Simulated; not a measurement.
Computed with PBE (plane waves to 420 eV, PAW, without spin-orbit coupling).

One of the cells below gave these results:

The pressure (mean of the normal stresses) is 1.54 GPa, the band gap is 0.50 eV and the gap character is direct at Γ. The electron mass (principal values) is 0.045, 0.045, 0.047 mₑ (at Γ).

Cell A:

```xyz
2
Lattice="-0.0474 2.9798 2.9798 2.9798 -0.0474 2.9798 2.9324 2.9324 0.0000" Properties=species:S:1:pos:R:3 pbc="T T T"
P      4.3986     4.3986     4.4546
In     0.0000     0.0000     0.0150
```

Cell B:

```xyz
2
Lattice="0.0000 3.0003 3.0003 3.0003 0.0000 3.0003 3.0003 3.0003 0.0000" Properties=species:S:1:pos:R:3 pbc="T T T"
P      4.5005     4.5005     4.5005
In     0.0000     0.0000     0.0000
```

Cell C:

```xyz
2
Lattice="4.1424 0.0000 0.0000 2.0712 3.5874 0.0000 2.0712 -1.1958 3.4740" Properties=species:S:1:pos:R:3 pbc="T T T"
P      4.1424     2.3916     0.8837
In     0.0000     0.0000    -0.0152
```

Question: Which cell is it?

Answer: Cell C, which is InP after the change biaxial strain −1.70 %, plane normal [111]. The others: cell A has pressure 0.01 GPa and band gap 0.34 eV; cell B has pressure -1.17 GPa and band gap 0.33 eV.

Masses are band curvatures over ±0.01 Å⁻¹ around the edge. Relaxations started from symmetric cells, and stability against distortions was not tested. Labels are those of the standard path for the cell's own space group.

The program is a quantum-chemistry and plane-wave code.
